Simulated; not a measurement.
Take a 16-atom supercell of GaP in the zinc blende structure (space group F-43m, No. 216) at its relaxed geometry as the base.

```
GaP
1.0
    0.00000     5.45138     5.45138
    5.45138     0.00000     5.45138
    5.45138     5.45138     0.00000
P Ga
8 8
Direct
  0.37500   0.37500   0.37500
  0.37500   0.37500   0.87500
  0.37500   0.87500   0.37500
  0.37500   0.87500   0.87500
  0.87500   0.37500   0.37500
  0.87500   0.37500   0.87500
  0.87500   0.87500   0.37500
  0.87500   0.87500   0.87500
  0.00000   0.00000   0.00000
  0.00000   0.00000   0.50000
  0.00000   0.50000   0.00000
  0.00000   0.50000   0.50000
  0.50000   0.00000   0.00000
  0.50000   0.00000   0.50000
  0.50000   0.50000   0.00000
  0.50000   0.50000   0.50000
```

All numbers come from r2SCAN (PAW, spin-orbit coupling left out).

Modification: one Li atom is added in an open site, starting 2.23 Å from the nearest host atom, atoms relaxed at fixed cell, starting from a slightly rattled geometry.

### Question
What does the calculation give for the final site of the added atom after the change?

### Answer
The final site of the added atom comes out as 4 Ga at 2.44 Å and 6 P at 2.72 Å.

### Question
What does the calculation give for the largest displacement of a host atom from its site in the perfect cell after the change?

### Answer
The largest displacement of a host atom from its site in the perfect cell is 0.08 Å.

The magnetic state is the one reached from the starting moments; the real material's order can differ, and small cells can't hold many antiferromagnetic ones. The cell is small, so the values are those of an ordered compound at a high defect concentration; dilute-limit values will differ. Starting moments died away, wholly or in part, for Li interstitial (started 2.23 Å from the nearest host atom); another magnetic solution may exist. The defect cell is spin-polarised and ends with 0.0 μB.
